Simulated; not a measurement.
Consider this model of molten Si24O48Ag3. The frame is taken from the liquid, at a set temperature of 3500 K (mean kinetic temperature of the stretch 3911 K), run with the CHGNet potential and a short-range wall. O atoms were pushed apart under 1.9 Å during the dynamics, to hinder bonds among them. The volume is set by the preparation, not predicted. It is a model cell: composition and starting density were chosen by hand, and all elements were melted together. Levels lie close to the Fermi energy in this frame, and no moments were tried. The stretch lasted under a few ps.

```
CELL_PARAMETERS angstrom
     10.44480     0.00000     0.00000
      0.00000    10.44480     0.00000
      0.00000     0.00000    10.44480
ATOMIC_POSITIONS crystal
  Si 0.88098 0.24317 0.99957
  Si 0.86751 0.70695 0.48678
  Si 0.47650 0.56125 0.80547
  Si 0.99788 0.64307 0.07212
  Si 0.04498 0.31611 0.24786
  Si 0.97027 0.27114 0.73125
  Si 0.40537 0.00733 0.79693
  Si 0.38212 0.29783 0.34709
  Si 0.55181 0.65756 0.08135
  Si 0.19781 0.85892 0.90804
  Si 0.21282 0.16118 0.59453
  Si 0.93760 0.81810 0.81531
  Si 0.39795 0.79504 0.28587
  Si 0.08068 0.84576 0.30096
  Si 0.26016 0.29042 0.12420
  Si 0.84869 0.51303 0.26168
  Si 0.04069 0.07137 0.40619
  Si 0.80516 0.11986 0.57133
  Si 0.62431 0.86841 0.46308
  Si 0.69128 0.42318 0.94980
  Si 0.68631 0.00621 0.87439
  Si 0.59297 0.91817 0.19249
  Si 0.79373 0.53556 0.65629
  Si 0.64749 0.37182 0.46287
  O  0.65557 0.96493 0.05869
  O  0.24183 0.81397 0.33768
  O  0.04353 0.21001 0.37096
  O  0.50327 0.40596 0.41223
  O  0.42938 0.92225 0.21272
  O  0.14386 0.77905 0.02226
  O  0.47246 0.79525 0.43440
  O  0.62826 0.76257 0.15978
  O  0.30872 0.21953 0.46728
  O  0.92547 0.04410 0.51757
  O  0.64792 0.53059 0.04892
  O  0.92249 0.72779 0.93688
  O  0.86230 0.66189 0.63000
  O  0.73894 0.42403 0.31296
  O  0.97968 0.28103 0.88963
  O  0.90279 0.41975 0.63332
  O  0.65012 0.97228 0.32060
  O  0.52806 0.43001 0.86616
  O  0.72498 0.23623 0.49529
  O  0.98411 0.43685 0.24204
  O  0.02487 0.72056 0.21228
  O  0.01620 0.76928 0.45358
  O  0.67380 0.97551 0.58577
  O  0.84724 0.57392 0.12008
  O  0.03584 0.96739 0.22442
  O  0.78745 0.35155 0.03063
  O  0.23005 0.35229 0.24621
  O  0.47313 0.57934 0.64921
  O  0.27786 0.36289 0.97458
  O  0.15139 0.02723 0.47325
  O  0.74151 0.44804 0.79657
  O  0.10410 0.25642 0.61218
  O  0.78850 0.12263 0.96426
  O  0.54920 0.06463 0.88042
  O  0.51670 0.89921 0.76358
  O  0.73691 0.77435 0.47050
  O  0.46767 0.64174 0.94338
  O  0.42079 0.67088 0.18193
  O  0.78816 0.91451 0.80752
  O  0.67672 0.51692 0.53808
  O  0.33000 0.08546 0.68055
  O  0.84760 0.18635 0.70240
  O  0.85745 0.59098 0.41441
  O  0.99022 0.19794 0.12351
  O  0.08178 0.94572 0.82892
  O  0.28533 0.98119 0.89407
  O  0.08644 0.51803 0.05980
  O  0.40858 0.24093 0.18935
  Ag 0.25599 0.60191 0.04276
  Ag 0.53513 0.11516 0.39033
  Ag 0.50670 0.22727 0.95668
```

These are PBE, scalar-relativistic without spin-orbit coupling (plane waves to 420 eV, PAW) values and carry that method's errors. Sampling: the zone centre alone; Fermi-Dirac width 0.1 eV; no spin polarisation, though the count of electrons is odd. One k-point is coarse where levels lie close to the Fermi energy, as here: forces can move by some tenths of an eV/Å on a denser mesh.

Question: What static pressure (without the ions' kinetic part) does the frame have on this sampling and cutoff?

Answer: 1.11 GPa

Question: Predict the force on each atom.

Answer: 
```tsv
atom	Fx	Fy	Fz
Si1	2.88	-6.67	1.72
Si2	6.17	7.47	0.42
Si3	0.31	-0.03	-2.80
Si4	-2.01	1.38	0.89
Si5	4.18	-12.24	-1.60
Si6	-0.16	5.34	-1.63
Si7	3.80	-2.69	-0.95
Si8	1.19	0.05	0.67
Si9	-0.93	-2.53	-0.59
Si10	-3.49	1.62	-1.38
Si11	6.19	-5.14	-3.91
Si12	-0.09	3.28	0.04
Si13	-4.39	-2.17	3.40
Si14	1.50	-7.55	1.57
Si15	4.41	-2.58	-13.19
Si16	-0.43	2.05	2.79
Si17	-8.29	-2.78	-4.37
Si18	-4.06	-2.33	-0.95
Si19	-2.09	2.87	1.01
Si20	-4.98	4.65	-5.91
Si21	2.97	-1.20	5.69
Si22	0.19	-0.82	-6.91
Si23	-2.35	-8.91	0.83
Si24	3.17	4.93	-2.49
O25	-0.73	0.24	-0.02
O26	0.13	-0.14	-1.74
O27	-0.55	6.86	-3.06
O28	-2.48	-2.58	-0.89
O29	2.53	1.99	-1.56
O30	0.63	0.28	0.05
O31	2.80	1.35	-1.02
O32	1.10	0.41	1.02
O33	-0.06	0.84	0.31
O34	-0.08	0.34	-1.97
O35	-2.43	2.27	1.73
O36	0.46	-1.52	1.69
O37	1.32	2.89	4.15
O38	-2.53	-2.87	1.12
O39	1.86	0.62	-4.09
O40	2.12	-2.06	1.40
O41	1.90	-2.03	2.84
O42	0.72	-2.12	0.83
O43	-0.49	-0.16	0.10
O44	-3.69	6.87	2.19
O45	-0.17	0.33	-0.35
O46	-1.26	2.33	-1.19
O47	0.57	2.19	-2.29
O48	2.02	1.97	0.53
O49	-0.29	3.05	3.73
O50	0.37	0.19	2.83
O51	-4.21	4.55	9.76
O52	-0.77	0.14	4.65
O53	0.15	-2.28	3.85
O54	9.36	-1.57	6.82
O55	1.08	2.19	0.74
O56	-4.31	1.87	4.24
O57	-0.15	-0.17	-1.98
O58	-3.52	2.60	-1.33
O59	-2.64	-0.68	-0.82
O60	-1.56	0.88	-1.04
O61	-0.12	2.13	-0.26
O62	0.00	-0.36	0.61
O63	1.71	-1.22	-0.17
O64	0.96	-2.85	2.20
O65	-1.44	1.59	-0.66
O66	-0.60	-1.70	0.35
O67	0.90	-8.73	-9.00
O68	-0.97	3.59	0.61
O69	-2.16	-3.47	-0.08
O70	3.37	1.11	1.25
O71	-1.85	0.32	-1.33
O72	-0.43	0.18	1.23
Ag73	2.60	-0.80	-0.47
Ag74	-1.44	1.64	0.69
Ag75	-1.41	3.51	1.46
```
(forces in eV/Å)
